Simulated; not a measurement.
The parent structure is HgS (space group P3_221, No. 154; a = 4.465 Å, c = 9.758 Å; made of chains). Axes: x lies along a and z along c of the hexagonal cell.

Computed with PBE, spin-orbit coupling left out.

Base values:

The band gap is 1.83 eV and the electron mass is 0.43 mₑ along c, 1.2 mₑ across (at Γ).

Modification: biaxial strain +0.64 %, plane normal [001], relaxed out of plane (Cartesian); in-plane vectors clamped, the third vector and the atoms free.

**Question.** Predict the new band gap, electron mass and out-of-plane strain.

**Answer.** The band gap increases by 0.03 eV to 1.86 eV; the electron mass goes from 0.43 mₑ along c, 1.2 mₑ across (at Γ) to 0.43 mₑ along c, 1.2 mₑ across (at Γ); the out-of-plane strain comes out as -0.16 %.

With Hg present, leaving out spin-orbit coupling can change the band edges. Masses are band curvatures over ±0.01 Å⁻¹ around the edge. Whether these cells are dynamically stable was not tested. No dispersion term is included, though the crystal is made of layers, chains or molecules, so its spacings can come out too wide.
